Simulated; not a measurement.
**What a tighter setting buys: kpoints.mp_grid.grid, a (001) slab of AuAl2 (cut from a parent of space group no. 225; 12 atoms in the cell)**

Cell: a = 4.2426 Å, b = 6.0000 Å, c = 26.5000 Å, α = 90.00°, β = 90.00°, γ = 135.00°.

Method of the run: revPBE, PAW files made with PBE (plane waves).

Base settings: kpoints.mp_grid.grid = 7 5 1; hamiltonian.xc = revpbe; hamiltonian.pseudopotentials = {kind: paw} (the program's default PAW files); scf.occupations.method = gaussian; scf.occupations.width = 0.0073 Ry.

Misses are taken against the tightest run, 21 15 1, which need not be fully converged itself. The energy is the free energy per atom.

The count of work is k-points × plane waves × bands × iterations; it is no time, and leaves out set-up, grids and terms that scale otherwise. Core times come from one kind of shared machine and are given to one figure; runs under 30 s give none.

The starting cell has typed, rounded lattice constants, without a prior relaxation at this level. The slab is cut from that crystal, and its faces are unrelaxed. Its atoms were displaced at random. The two faces of this cut differ, and no dipole correction was used. In the base run, forces exceed 1 eV/Å.

The runs (kpoints.mp_grid.grid): 1 1 1 | 2 2 1 | 3 2 1 | 3 3 1 | 4 3 1 | 7 5 1 | 10 8 1 | 12 9 1 | 14 10 1 | 17 12 1 | 21 15 1.

Problem. Which is the coarsest setting among those run that, with all tighter ones, holds the energy within 5 meV/atom of the reference, and what does it save?

Solution. 7 5 1, off by 2.4 meV/atom; it needs 0.11 of the reference's count of work and about 0.1 of the reference's time.

Problem. Which is the coarsest setting among those run that, with all tighter ones, holds the energy within 0.5 meV/atom of the reference, and what does it save?

Solution. 17 12 1, off by 0.07 meV/atom; its saving against the reference is no more than about a factor of 2 in the count of work. The coarser 10 8 1 also lies inside, but a setting between leaves the range again, so that is luck.

Problem. What does the step from 7 5 1 to 17 12 1 buy?

Solution. It takes the miss in the energy from 2.4 to 0.07 meV/atom, for 5.7 times the count of work and roughly 6 times the time.

```csv
kpoints.mp_grid.grid,energy less reference (meV/atom),largest difference in the force on any atom (eV/Å),count of work / reference,core time / reference (rough)
1 1 1,1421.46,1.909,0.016,–
2 2 1,81.72,0.817,0.033,–
3 2 1,33.02,0.283,0.035,–
3 3 1,20.27,0.254,0.038,–
4 3 1,8.20,0.167,0.053,–
7 5 1,-2.35,0.129,0.11,0.1
10 8 1,-0.37,0.032,0.27,0.3
12 9 1,1.01,0.026,0.35,0.4
14 10 1,-0.60,0.025,0.46,0.5
17 12 1,-0.07,0.024,0.65,0.7
21 15 1,0.00,0.000,1.0,1
```

Keys are those of the program.
